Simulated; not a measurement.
A set of related cells and their size of the site moment on Ni.

Cell A: NiO (distorted rock salt, R-3m), 4 atoms in the cell; moments up on 1 and down on 1 atoms, k-point mesh 14×14×14 on the run's own vectors.
```xyz
4
Lattice="-1.4854 2.5729 0.0000 -2.9709 0.0000 0.0000 -1.4854 0.8576 4.8195" Properties=species:S:1:pos:R:3 pbc="T T T"
Ni    -2.9709     3.4305     4.8195
O     -1.4854     0.8576     1.2049
Ni    -2.9709     1.7152     2.4097
O     -4.4563     2.5729     3.6146
```
Directions of the spins with PBE, in the order of the atoms (0 for none): + 0 - 0.

Cell B: NiO (rock salt, Fm-3m), 2 atoms in the cell; run as a ferromagnet, which lies above the antiferromagnetic order of cell A in energy; metallic (partly filled levels) in this state with PBE, k-point mesh 14×14×14 on the run's own vectors.
```
NiO
1.0
    0.00000     2.10790     2.10790
    2.10790     0.00000     2.10790
    2.10790     2.10790     0.00000
Ni O
1 1
Direct
  0.00000   0.00000   0.00000
  0.50000   0.50000   0.50000
```

Plane-wave PAW calculations with the program, its default PAW set, cutoff 420 eV. The structures are at rest with PBE. Neutral cells; Fermi-Dirac smearing of at most 0.05 eV in the solids, energies taken to zero width. No Hubbard U is applied. Spin states are those reached from the starting moments, not proven ground states. A dispersion term ran beside these levels; it doesn't touch the electrons. Spin density integrated in a sphere around each atom; mean over the atoms, with the range where they differ.

Problem. What does PBE give for the size of the site moment on Ni of each cell (μB)?

Solution. 
```json
[
 {"cell": "A", "PBE": "1.37"},
 {"cell": "B", "PBE": "1.45"}
]
```

With PBE the value of B exceeds that of A by 0.08 μB.
